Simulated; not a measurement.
**A short convergence ladder for AlN (R3m, 2 atoms in the cell)**

```
AlN
1.0
    0.00000     2.20095     2.20095
    2.20095     0.00000     2.20095
    2.20095     2.20095     0.00000
Al N
1 1
Direct
  0.00656   0.00656   0.00656
  0.25000   0.25000   0.25000
```

Base method: PBEsol, PAW files made with PBE (plane waves).

Base settings: basis.ecutwfc = 30.9 Ry; kpoints.mp_grid.grid = 10 10 10; hamiltonian.xc = pbesol; hamiltonian.pseudopotentials = {kind: paw} (the program's default PAW files); scf.occupations.method = fermi_dirac; scf.occupations.width = 0.0037 Ry.

**The width of Fermi-Dirac smearing**

The mesh stays at the base's, so the ladder's end is converged at best in this setting alone.

Only quantities that move along the ladder and can be compared are tabulated.

```tsv
scf.occupations.width	free energy less the last step's (meV/atom)	pressure (GPa)	largest difference of a force vector from the last step's (eV/Å)
0.0735 Ry	-95.89	-0.36	0.020
0.0367 Ry	-3.52	-2.84	0.002
0.0147 Ry	0.00	-2.95	0.000
0.0073 Ry	0.00	-2.95	0.000
0.0015 Ry	0.00	-2.95	0.000
```

Widest scf.occupations.width that holds the free energy within 2 meV/atom of the last step, with all finer ones: 0.0147 Ry; the step before is off by 3.5 meV/atom.

Widest scf.occupations.width that holds the pressure within 0.1 GPa of the last step, with all finer ones: 0.0147 Ry; the step before is off by 0.11 GPa.

Widest scf.occupations.width that holds the forces within 0.005 eV/Å of the last step, with all finer ones: 0.0367 Ry; the step before is off by 0.020 eV/Å.

On the base run: the starting cell has typed, rounded lattice constants, without a prior relaxation at this level. Its lattice was rescaled by up to half a per cent. One atom was moved a little off its site on purpose. The program's pressure includes its estimate of the finite-basis (Pulay) stress.

Keys are those of the program.
